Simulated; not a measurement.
Pressure series in hypothetical CsCl type NiO

Take NiO in the CsCl type structure (space group Pm-3m, No. 221; ferromagnetic; a hypothetical phase, not in the database extracts checked) as the base.

```yaml
crystal:
  lattice:
    - [2.61226, 0.00000, 0.00000]
    - [0.00000, 2.61226, 0.00000]
    - [0.00000, 0.00000, 2.61226]
  atoms:
    - { symbol: Ni, position: [0.00000, 0.00000, 0.00000] }
    - { symbol: O, position: [0.50000, 0.50000, 0.50000] }
```

Cell and atoms are relaxed at each pressure.

Computed with PBE, spin-orbit coupling left out.

Notes on the quantities. enthalpy: H = E + PV relative to the base's energy.

```tsv
change	largest site moment	lattice parameter a	enthalpy
base	1.45 μB	261.2 pm	–
pressure −2 GPa	1.46 μB	262.2 pm	-0.11 eV/atom
pressure −1 GPa	1.45 μB	261.7 pm	-0.06 eV/atom
pressure 0.3 GPa	1.45 μB	261.1 pm	+0.02 eV/atom
pressure 0.7 GPa	1.45 μB	260.9 pm	+0.04 eV/atom
pressure 1.5 GPa	1.44 μB	260.5 pm	+0.08 eV/atom
pressure 3 GPa	1.44 μB	259.9 pm	+0.17 eV/atom
pressure 5 GPa	1.43 μB	259.0 pm	+0.27 eV/atom
pressure 7.5 GPa	1.41 μB	257.9 pm	+0.41 eV/atom
pressure 10 GPa	1.38 μB	256.9 pm	+0.54 eV/atom
```

Load acts through the strain it causes; cell and atoms are relaxed under it. Whether these cells are dynamically stable was not tested. No other phases were tried under pressure. In the base, the moment is shared between Ni (1.45 μB) and O (0.54 μB, parallel to it); another magnetic solution may exist. No Hubbard U is applied and the magnetic state is the run's own (NiO ferromagnetic); small cells can't hold the antiferromagnetic order that many such compounds have, so gaps and moments can be off.
